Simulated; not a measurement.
Cs2AgBiBr6: stress against strain

Cs2AgBiBr6 (Fm-3m, 33.242 Å³/atom and stress up to 0.01 GPa in the relaxed cell, cube axes along x, y and z) under a strain ε along a cube axis (axis z), the other axes held. LDA in a plane-wave DFT program (PAW, default set), 420 eV, 5×5×5 Γ-centred mesh, Fermi-Dirac smearing 0.05 eV; ions are relaxed, or left where forces stay under 0.02 eV/Å, within the symmetry of each cell. Against the start cell, which lies near the measured one, the relaxed cell differs by -6.2 % in volume; the values below rest on it. Stress is positive for a compressed cell.

Here s stands for strain and y for stress zz.

| strain (%) | stress zz (GPa) |
|---|---|
| -1.50 | 0.97 |
| -0.75 | 0.46 |
| 0.00 | -0.01 |
| 0.75 | -0.43 |
| 1.50 | -0.80 |
| 3.00 | ? |

The 5 complete rows are fitted with a straight line, y against s. Means: s 0, y 0.038. About the means, the sum of products is -3.3225 and the sum of squares of s is 5.6250; the slope is their ratio. Least squares gives y = 0.038 - 0.5907·s. Residuals (row less fit): 0.046, -0.021, -0.048, -0.025, 0.048; standard error 0.051 (degrees of freedom: 3). The slope gives the elastic constant C11 = 59 ± 2 GPa (± standard error of the fit, which holds the terms cut off).

Problem. What does the fit predict for y at s = 3.00, and how far is the calculated value from it?

Solution. y = 0.038 - 0.5907 × 3.00 = -1.734 GPa. The calculation gives -1.43 GPa, 0.304 GPa above the prediction (12.7 % of the range of y in the table). The row lies outside the fitted rows, so this is an extrapolation. From the scatter of the fitted rows alone, a prediction at this place has a standard error of 0.085 GPa, so the miss is 3.6 times that.

A polynomial of degree 2 through the 8 other runs of the series gives -1.40 there, so most of the miss is curvature that the fit leaves out. The primitive cell can neither tilt nor turn polar against its symmetry, as such crystals can under strain. The start is a measured cell from the literature; how it stands against other phases or cation orders wasn't checked. Spin-orbit coupling is left out, which can shift these values for the heavy elements here. Rows are the converged runs of the series near zero and its far end; series whose fitted rows scatter by over a few per cent of the range, as at a crossing or softening among them, aren't shown in this form, nor equations of state whose B0' disagrees with the runs' pressures. Most that stay on the fit to the last digits aren't either.
